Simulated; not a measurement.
# Short convergence ladders for the (100) slab of TiC (cut from a parent of space group no. 225; 8 atoms in the cell)

```yaml
crystal:
  lattice:
    - [3.05259, 0.00000, 0.00000]
    - [-3.05259, 3.05259, 0.00000]
    - [0.00000, 0.00000, 20.47550]
  atoms:
    - { symbol: C, position: [0.00000, 0.00000, 0.34187] }
    - { symbol: C, position: [0.00000, 0.50000, 0.44729] }
    - { symbol: C, position: [0.00000, 0.00000, 0.55271] }
    - { symbol: C, position: [0.00000, 0.50000, 0.65813] }
    - { symbol: Ti, position: [0.00000, 0.00000, 0.44729] }
    - { symbol: Ti, position: [0.00000, 0.50000, 0.34187] }
    - { symbol: Ti, position: [0.00000, 0.00000, 0.65813] }
    - { symbol: Ti, position: [0.00000, 0.50000, 0.55271] }
```

Base method: PBE (plane waves, PAW).

Base settings: basis.ecutwfc = 420 eV; kpoints.mp_grid.grid = 12 12 1; hamiltonian.xc = pbe; hamiltonian.pseudopotentials = {kind: paw} (the program's default PAW files); scf.occupations.method = fermi_dirac; scf.occupations.width = 0.1 eV.

The count of work is k-points × plane waves × bands × iterations; it is no time. Core times come from one kind of shared machine, to one figure; runs under 30 s give none.

**The vacuum**

The mesh stays at the base's, so the ladder's end is converged at best in this setting alone.

Only quantities that move along the ladder and can be compared are tabulated.

| vacuum between outermost atoms (Å) | free energy less the last step's (meV/atom) | largest difference of a force vector from the last step's (eV/Å) | count of work / last |
|---|---|---|---|
| 3.0 | -86.59 | 1.282 | 0.26 |
| 4.0 | -4.40 | 0.152 | 0.25 |
| 5.0 | 3.45 | 0.089 | 0.28 |
| 6.0 | 1.92 | 0.051 | 0.30 |
| 7.0 | 0.80 | 0.022 | 0.32 |
| 8.0 | 0.32 | 0.009 | 0.35 |
| 10.0 | 0.03 | 0.001 | 0.40 |
| 12.0 | 0.01 | 0.000 | 0.44 |
| 14.0 | 0.00 | 0.000 | 0.49 |
| 17.0 | 0.00 | 0.000 | 0.56 |
| 20.0 | 0.00 | 0.000 | 0.64 |
| 25.0 | 0.00 | 0.000 | 0.86 |
| 30.0 | 0.00 | 0.000 | 1.0 |

Smallest vacuum between outermost atoms (Å) that holds the free energy within 5 meV/atom of the last step, with all finer ones: 4.0, at 0.25 of the last step's count of work; the step before is off by 87 meV/atom.

Smallest vacuum between outermost atoms (Å) that holds the forces within 0.005 eV/Å of the last step, with all finer ones: 10.0, at 0.40 of the last step's count of work; the step before is off by 0.009 eV/Å.

**The depth of the slab**

On a (100) slab of TiC (cut from a parent of space group no. 225; 4 atoms in the cell), and deeper slabs.

Surface energy = (E_slab − N e_bulk)/2A, with e_bulk from the bulk crystal on its finest mesh (511 k-points); errors per atom of slab and bulk, whose meshes differ, grow with N.

The mesh stays at the base's, so the ladder's end is converged at best in this setting alone.

Only quantities that move along the ladder and can be compared are tabulated.

| atoms | unrelaxed surface energy (J/m²) | count of work / last | core time / last (rough) |
|---|---|---|---|
| 4 | 1.819 | 0.048 | – |
| 8 | 1.768 | 0.12 | – |
| 12 | 1.752 | 0.25 | – |
| 16 | 1.749 | 0.40 | 0.3 |
| 20 | 1.748 | 0.57 | 0.5 |
| 24 | 1.748 | 0.77 | 0.7 |
| 28 | 1.749 | 1.0 | 1 |

Smallest size that holds the unrelaxed surface energy within 0.05 J/m² of the last step, with all finer ones: 8, at 0.12 of the last step's count of work; the step before is off by 0.070 J/m².

On the base run: the starting cell has typed, rounded lattice constants, without a prior relaxation at this level. The slab is cut from that crystal, and its faces are unrelaxed. Its lattice was rescaled by up to half a per cent. Spin polarisation is off. In the base run, forces exceed 1 eV/Å.

Keys are those of the program.
